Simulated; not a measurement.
InP (zinc blende), {100} plane, cut in the gap of 1.49 Å between In and P layers, slip along <100>. One fault in a tilted cell, atoms relaxed along the normal alone, height held. The relaxation kept the symmetry of its start, so a lower minimum of less symmetry isn't excluded. Γ-centred 6×6×2 mesh, Fermi-Dirac smearing of 0.05 eV. On the geometry relaxed with PBE (plane waves, PAW), PBE's highest fault energy of the shifts 1/6, 1/3, 1/2 and 2/3 is 2.09 J/m². Spin-orbit coupling is left out.

Question: What does r2SCAN give on the same geometry, and which way does PBE differ? What does the single point cost against one with a GGA (PBEsol)?

Answer: 2.27 J/m²: PBE lies below it by 8 %. The others differ from it by -12 % (LDA), -11 % (PBEsol). A single point costs roughly 2 times PBEsol's, in part because r2SCAN ran at a cutoff of 500 eV and PBEsol at 420 eV. r2SCAN is a yardstick, not the exact value, and runs at PBE's lattice, where the bulk stands at -4.1 GPa in LDA, -2.5 GPa in PBEsol, -1.7 GPa in r2SCAN.
